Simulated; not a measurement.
TiSb: element substitutions

Base system: TiSb in a hypothetical structure relaxed from wurtzite, with five Sb neighbours around each Ti (space group P6_3/mmc, No. 194; a = 4.7523 Å, c = 5.4703 Å). It is not the NiAs-type structure of real TiSb, which has the same space group.

Each row replaces one element on all its sites; cell and atoms are relaxed.

All numbers come from r2SCAN/PAW, scalar-relativistic without spin-orbit coupling.

Base values:

```
Property            Value
---------------  --------
Volume per atom  26.75 Å³
```

Task: The aim is a volume per atom between 23.06 Å³ and 24.45 Å³. Which of these changes reaches it?
(A) Sb → Pd
(B) Sb → Al
(C) Sb → P

Result: B, Sb → Al. It gives 23.70 Å³; Sb → Pd gives 20.71 Å³; Sb → P gives 18.77 Å³. Changes not listed may reach it too

Swap products start from the parent's structure and symmetry; they can be hypothetical, and stability was not tested. The base started in P6_3mc and relaxed to P6_3/mmc at this level. No spin polarisation for TiPd, TiSb, TiAl and TiP.
